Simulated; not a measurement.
Consider SiC in the wurtzite structure (space group P6_3mc, No. 186; a = 3.076 Å, c = 5.048 Å).

Perturbation: a hydrostatic pressure of 3 GPa.

Levels (PAW): PBEsol (420 eV, no spin-orbit coupling); PBEsol+SOC (420 eV, noncollinear with spin-orbit coupling).

The geometry is relaxed with PBEsol.

| Item | Result |
|---|---|
| PBEsol lowest conduction level above the VBM at special points | K 2.10 eV; M 2.68 eV; L 3.20 eV; Γ 4.84 eV |
| PBEsol valence-band top at Γ | 0.00, 0.00, -0.11 eV |
| PBEsol electron mass | 0.26 mₑ along c, 0.43 mₑ across (at K) |
| PBEsol pressure | 2.99 GPa |

Question: How does going to PBEsol+SOC change the lowest conduction level above the VBM at special points, valence-band top at Γ, electron mass and pressure?

Answer: The lowest conduction level above the VBM at special points changes from K 2.10 eV; M 2.68 eV; L 3.20 eV; Γ 4.84 eV to K 2.10 eV; M 2.67 eV; L 3.20 eV; Γ 4.84 eV; the valence-band top at Γ (three highest Kramers pairs, from the VBM) becomes 0.00, -0.01, -0.12 eV (PBEsol: 0.00, 0.00, -0.11 eV); the electron mass is still 0.26 mₑ along c, 0.43 mₑ across (at K); the pressure is still 2.99 GPa.

Single points use the geometry relaxed with PBEsol. The spin-orbit shifts are approximate. The levels and masses belong to the bands next to the band gap. Load acts through the strain it causes; cell and atoms are relaxed under it. Effective masses come from finite differences of ±0.01 Å⁻¹. No phonon test of stability was made.
